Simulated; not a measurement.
Step by step: formation energy of the neutral V_N in GaN (wurtzite, P6₃mc)

This concerns the formation energy of the neutral V_N in GaN (wurtzite, P6₃mc). Reaction: 36 GaN (wurtzite) → cell A + 1/2 N2 (gas).

A: a supercell of 72 sites of GaN (wurtzite, P6₃mc) with one empty N site amid 4 Ga; partly filled levels (a metallic host or states in the gap) with PBE; an odd number of electrons; spin state with PBE: no moments.

Setting: static, neutral cells (PAW) whose structures rest at the PBE level. The program runs with its default PAW set. Other levels take these structures. The lattices are those relaxed with PBE, so at other levels the solids can be strained, which adds to the spread. Larger cells are relaxed from a start prepared with the learned potential CHGNet, on a coarser mesh till forces fall under 0.03 eV/Å, which some starts already meet. A dispersion term (D3(BJ), or D4 for r2SCAN) was computed beside these levels and is taken off wherever the name lacks it. The PAW files were made for PBE and serve at the other functionals too. Space groups of crystals are read within 0.01 Å. Mesh and cell size may move defect energies by 0.1 eV or more. The value holds for the reservoirs listed; other chemical potentials shift it.

Total energies of the cells in eV, at zero smearing width. They compare only within one column; the weights balance every element.

| cell | atoms | weight | r2SCAN | RPBE |
|---|---|---|---|---|
| A: GaN:V_N | 71 | +1 | -149960.14789 | -149909.24979 |
| GaN (wurtzite) | 72 | −1 | -150349.38793 | -150298.24386 |
| N2 (gas) | 2 | +1/2 | -769.61785 | -771.50821 |

r2SCAN: (-149960.14789) − (-150349.38793) + 1/2 × (-769.61785) = 4.431 eV.

RPBE: (-149909.24979) − (-150298.24386) + 1/2 × (-771.50821) = 3.240 eV.

What follows from the r2SCAN value: The value above is the N-rich limit, with N2 (gas) as reservoir. The host forms with -0.65 eV/atom at this level, so before it gives way to its other element Δμ(N) can go down to -0.65 × 2 = -1.30 eV (other compounds may narrow the range). The defect releases 1 N, so the N-poor limit is 4.43 + 1 × (-1.30) = 3.13 eV.
